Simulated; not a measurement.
# GaAgSe2: pressure 75 GPa

The reference is GaAgSe$_{2}$ in the chalcopyrite structure (space group I-42d, No. 122; a = 5.9165 Å, c = 11.1030 Å).

Now apply this change: a hydrostatic pressure of 75 GPa.

Calculations: PBEsol, no spin-orbit coupling. Settings: 8×8×8 k-points, 0.05 eV Fermi–Dirac smearing.

```yaml
density: 10.52 g/cm³ (base 5.73 g/cm³)
lattice_parameter_a: 6.501 Å (base 5.917 Å)
c/a ratio: 0.771 (base 1.877)
band_gap: zero (base 0.23 eV)
```

Final structure:

```yaml
crystal:
  lattice:
    - [-3.25061, 3.25061, 2.50526]
    - [3.25061, -3.25061, 2.50526]
    - [3.25061, 3.25061, -2.50526]
  atoms:
    - { symbol: Ag, position: [0.75000, 0.25000, 0.50000] }
    - { symbol: Ag, position: [0.00000, 0.00000, 0.00000] }
    - { symbol: Ga, position: [0.25000, 0.75000, 0.50000] }
    - { symbol: Ga, position: [0.50000, 0.50000, 0.00000] }
    - { symbol: Se, position: [0.13068, 0.12500, 0.50568] }
    - { symbol: Se, position: [0.61932, 0.62500, 0.49432] }
    - { symbol: Se, position: [0.37500, 0.86932, 0.99432] }
    - { symbol: Se, position: [0.87500, 0.38068, 0.00568] }
```

Cost of the whole job for the changed cell (relaxation, final SCF and bands): around 6 core-minutes (rough).

A case with no gap was solved on a k-mesh chosen for an insulator, which is coarse for it. From pressure 75 GPa on, the axis ratios lie over 15 % from the base's, so the cell there is far from its starting form. Load acts through the strain it causes; cell and atoms are relaxed under it. Whether these cells are dynamically stable was not tested. No other phases were tried under pressure. The final runs are not spin-polarised. Along this pressure series the structure jumps between pressure 15 GPa and pressure 30 GPa; cells beyond that are another form of it. A zero or small gap of GaAgSe2 can be the functional's error rather than a property of the material.
